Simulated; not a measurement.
diamond-type Sn, (110) cell, strained to HgSe (held in plane at the lattice of HgSe): strain -5.95 and -6.02 % in plane, +5.49 % along the normal after relaxing.

```
CELL_PARAMETERS angstrom
      4.42790     0.00000     0.00000
      0.00000     6.25722     0.00000
      0.00000     0.00000     4.96663
ATOMIC_POSITIONS crystal
  Sn 0.00000 0.98741 0.00000
  Sn 0.50000 0.26259 0.00000
  Sn 0.50000 0.48741 0.50000
  Sn 0.00000 0.76259 0.50000
```

Values marked by level come from PBE (plane waves to 420 eV, PAW); HSE06 (plane waves to 420 eV, PAW). Geometries and values that name no level are of the first. Spin–orbit coupling is left out. Its k-point mesh 7×5×6, Fermi–Dirac width 0.01 eV. HSE06 ran on meshes of its own (5×3×4); its edges and gaps are taken over the mesh and over extra points off it, mostly where PBE has its edges.

All levels ran on one geometry.

| level | mesh | gap (eV) | valence edge over the mean potential (eV) | conduction edge (eV) |
|---|---|---|---|---|
| PBE | 7×5×6 | closed, bands overlapping by 1.1 | – | – |
| HSE06 | 5×3×4 | [?] | – | – |

What belongs in the gaps?


- HSE06, gap (eV): closed, bands overlapping by 0.8
